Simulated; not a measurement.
The reference is TiB2 (space group P6/mmm, No. 191; a = 3.0247 Å, c = 3.2226 Å).

Structures relaxed with the program, r2SCAN, PAW, cutoff 500 eV, without spin-orbit coupling.

Base:

Simulated powder pattern, Cu Kα1, λ = 1.54056 Å (kinematic, ideal powder, no thermal factors, no anomalous dispersion; the 8 strongest lines at most, above 2 %, up to 2θ = 90°):

```tsv
2θ (°)	I/Imax (%)	hkl
27.66	20	(001)
34.20	57	(100)
44.54	100	(101)
57.12	9.3	(002)
61.24	22	(110)
68.28	13	(102)
78.82	15	(201)
88.62	15	(112)
```

One thing is altered: full substitution B → C; the structure is relaxed again.

Q: Where do the lines fall after the change?

A: 
Simulated powder pattern, Cu Kα1, λ = 1.54056 Å (kinematic, ideal powder, no thermal factors, no anomalous dispersion; the 8 strongest lines at most, above 2 %, up to 2θ = 90°):

| 2θ (°) | I/Imax (%) | hkl |
|---|---|---|
| 23.02 | 20 | (001) |
| 39.09 | 35 | (100) |
| 45.85 | 100 | (101) |
| 47.05 | 21 | (002) |
| 62.77 | 16 | (102) |
| 70.83 | 15 | (110) |
| 86.60 | 13 | (103) |
| 89.44 | 16 | (112) |

The indices refer to each structure's own conventional cell; one index is shown for lines that coincide.

Stability against distortions was not tested. As relaxed here, TiC2 is a hypothetical phase, not in the database extracts checked. All final runs are without spin polarisation. TiC2 keeps the parent's space group P6/mmm and atomic sites, but its cell changes shape markedly, to a = 2.659 Å and c = 3.860 Å.
